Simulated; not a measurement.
Cost and result by functional for the adsorption energy of H2O on the 1x1 (100) surface of monoclinic ZrO2 (cut with top plane 2 O), one in a 1x1 cell, started at the site 'hollow O-O-O over O at depth 6.9 Å', in the program (plane waves, PAW). Single points on the PBE structure, on one kind of machine; costs are rough ratios of the slab run's core time (references not counted) to the cheapest single point. r2SCAN's cost holds its higher cutoff (500 against 420 eV). Differences are taken against HSE06 for comparison alone: no measured value is at hand, so the table doesn't rank accuracy. HSE06 ran on a coarser k-mesh, which lowers its cost and may carry part of its shift.

Host crystal: monoclinic ZrO2, with a band gap (PBE, scalar-relativistic without spin-orbit coupling).

Model: 27-atom slab, 9.4 Å thick at the start under the adsorbate (thin: gaps and levels are the slab's own), 4x4x1 mesh, Fermi-Dirac 0.01 eV, dipole correction, 12 atoms held, the rest relaxed; no symmetry held; no spin, no spin-orbit, no U, no dispersion correction. At the end it is bonded to Zr. In PBE it is, or lies within 0.03 eV of, the lowest of the starts that converged. These notes are the PBE run's. Adsorption energies are against H2O(g). A negative adsorption energy means that the adsorbate is more stable on the surface than in its reference.

| functional | relative cost | adsorption energy (eV) | less HSE06 (eV) |
|---|---|---|---|
| RPBE | 1 | -0.98 | 0.39 |
| r2SCAN | 2 | -1.53 | -0.16 |
| HSE06 | 30 | -1.37 | 0.00 |
| PBE (the relaxed run's value) | – | -1.30 | 0.07 |

The values span 0.55 eV, while the single points' costs differ by a factor of roughly 30. Differences are of unrounded values.

The program is a code for electronic structure.
